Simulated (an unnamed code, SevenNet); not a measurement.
For Zr₂Cu (I4/mmm, No. 139), the machine-learned potential SevenNet-0 (trained on PBE and PBE+U data) gives:

| Item | Result |
|---|---|
| lattice constant a | 3.224 Å |
| c axis length | 11.253 Å |

What does PBE (plane waves, PAW; the unnamed code) give for the same quantities?


- lattice constant a: 3.230 Å (goes up by 0.2 %)
- lattice parameter c: 11.214 Å (falls by 0.3 %)

Changes are worked out from the printed values.

Unless a cell is named, each level is at its own relaxed cell (SevenNet-0 19.49, PBE 19.50 Å³/atom).

The unnamed code's density-functional and Hartree–Fock values are scalar-relativistic unless marked +SOC, with PAW data made under PBE.
